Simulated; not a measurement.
CsCdF3 (Pm-3m), PBEsol, rigid bands run with an electronic-structure code: band gap 3.23 eV, N_c = 6.41e18 cm⁻³ and N_v = 4.52e20 cm⁻³ at 300 K, conductivity masses of 0.406 mₑ (electrons) and 1.08 mₑ (holes). Take k_BT = 0.02585 eV.

Q: Find the intrinsic carrier density and the intrinsic Fermi level.

A: n_i = √(N_c N_v) exp(−E_g/2k_BT) = 5.38e19 × exp(−62.47) = 4.0e-8 cm⁻³. The level lies (k_BT/2) ln(N_v/N_c) = 55 meV from mid-gap (positive towards the conduction band). Each 0.1 eV added to the gap lowers n_i by a factor of 6.9.

Q: A film of it is 5 nm thick. Estimate the confinement energies in an infinite well.

A: ħ²π²/(2m t²) = 0.376 eV·nm²/(m/mₑ × t²) gives 37.0 meV for electrons and 13.9 meV for holes, so the gap would widen to about 3.28 eV. Finite barriers and nonparabolic bands lower this, and with several valleys or bands the heaviest mass along the normal sets the lowest level, not this average.

Q: What thermal injection velocity √(2k_BT/πm) limits a ballistic channel?

A: 8.44e6 cm/s for electrons and 5.18e6 cm/s for holes, a ratio of √(m_h/m_e) = 1.63, for dilute carriers.

Rigid, parabolic bands with the computed gap; masses take one relaxation time for all states. Spin-orbit coupling is left out; where it splits the top of the valence band, N_v and the p-type Seebeck coefficient come out somewhat high without it.

Computed structure with no diffraction record at hand here (it may be known, metastable or hypothetical): CsCdF3 (Pm-3m).
